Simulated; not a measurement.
Band offsets of AgCl less MgSe at a (001) junction, both in the rock salt type on the lattice of BaO, plain interfaces, from a 6/6 superlattice relaxed at PBE. Every level ran on that geometry; hybrids on coarser meshes.

Methods: PBE (plane waves to 420 eV, PAW); r2SCAN (plane waves to 500 eV, PAW); HSE06 (plane waves to 420 eV, PAW). Geometries and values that name no level are of the first. No spin–orbit coupling; PBE gaps are too small against experiment. Its k-point mesh 6×6×1, Fermi–Dirac width 0.01 eV. HSE06 ran on meshes of its own (5×5×4, 4×4×1); its edges and gaps are taken over the mesh and over extra points off it, mostly where PBE has its edges.

```json
[
 {"level": "PBE", "valence offset (eV)": "-0.54", "conduction offset (eV)": "-1.33", "alignment": "type II"},
 {"level": "r2SCAN", "valence offset (eV)": "-0.62", "conduction offset (eV)": "-1.52", "alignment": "type II"},
 {"level": "HSE06 edges, PBE line-up", "valence offset (eV)": "(withheld)", "conduction offset (eV)": "(withheld)", "alignment": "(withheld)"},
 {"level": "HSE06", "valence offset (eV)": "(withheld)", "conduction offset (eV)": "(withheld)", "alignment": "–"}
]
```

Problem. Fill in the missing entries.

Solution. 
- HSE06 edges, PBE line-up, valence offset (eV): -1.00
- HSE06 edges, PBE line-up, conduction offset (eV): -1.13
- HSE06 edges, PBE line-up, alignment: type II
- HSE06, valence offset (eV): -1.07
- HSE06, conduction offset (eV): -1.20

Against the last row, PBE's valence offset differs by +0.53 eV and its conduction offset by -0.13 eV (PBE less that row).
